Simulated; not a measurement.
We consider BaF₂ (P6₃/mmc, No. 194, 6 atoms in the cell; start mp-8644; a measured phase of this formula has another space group), described by PBE0 (PAW).

Run with plane-wave cutoff 460 eV, 6×6×4 k mesh (along the axes of the cell as run), Fermi–Dirac smearing 0.01 eV, scalar-relativistic PAW data made under PBE.

Cell (relaxed with PBEsol):

```xyz
6
Lattice="4.3575 0.0000 0.0000 -2.1787 3.7737 0.0000 0.0000 0.0000 5.9955" Properties=species:S:1:pos:R:3 pbc="T T T"
Ba     0.0000     2.5158     1.4989
Ba     2.1787     1.2579     4.4966
F      0.0000     0.0000     2.9978
F      0.0000     0.0000     0.0000
F      2.1787     1.2579     1.4989
F      0.0000     2.5158     4.4966
```

### Question
Estimate the band gap, smallest direct gap on the k points sampled and direct gap at Γ that the calculation returns.

### Answer

- band gap: 8.89 eV (on the SCF k mesh)
- smallest direct gap on the k points sampled: 9.09 eV
- direct gap at Γ: 9.27 eV

Note: cell and atoms aren't relaxed at this level (pressure 2.5 GPa).

Spin–orbit coupling is not included.

Static lattice: no zero-point or thermal effects.

Computing time: very roughly 2.8 core-minutes.

A start named mp-… is a Materials Project structure, which need not be a measured phase.

The program is a first-principles code.
